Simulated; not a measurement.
BeF2 (P3₁21, No. 152) was calculated with r²SCAN (PAW).

Settings: plane-wave cutoff 560 eV, 12×12×8 k mesh (along the axes of the cell as run), Fermi–Dirac smearing 0.01 eV, scalar-relativistic PAW data made under PBE.

Cell (relaxed at this level):

```
CELL_PARAMETERS angstrom
      2.34028    -4.05349     0.00000
      2.34028     4.05349     0.00000
      0.00000     0.00000     5.13882
ATOMIC_POSITIONS crystal
  Be 0.46314 0.00000 0.33333
  Be 0.00000 0.46314 0.66667
  Be 0.53686 0.53686 0.00000
  F  0.41266 0.27862 0.22256
  F  0.72138 0.13405 0.55589
  F  0.86595 0.58734 0.88922
  F  0.27862 0.41266 0.77744
  F  0.13405 0.72138 0.44411
  F  0.58734 0.86595 0.11078
```

Q: What does this level give for the bulk modulus, band gap, smallest direct gap on the k points sampled and pressure derivative B′ of the bulk modulus?

A: 
- bulk modulus: 23.9 GPa
- band gap: 9.43 eV (indirect)
- smallest direct gap on the k points sampled: 9.56 eV
- pressure derivative B′ of the bulk modulus: 6.9

Note: the bulk modulus comes from volumes at which shape and atoms were relaxed.

Static lattice: no zero-point or thermal effects.

The result took around 50 core-minutes (rough).
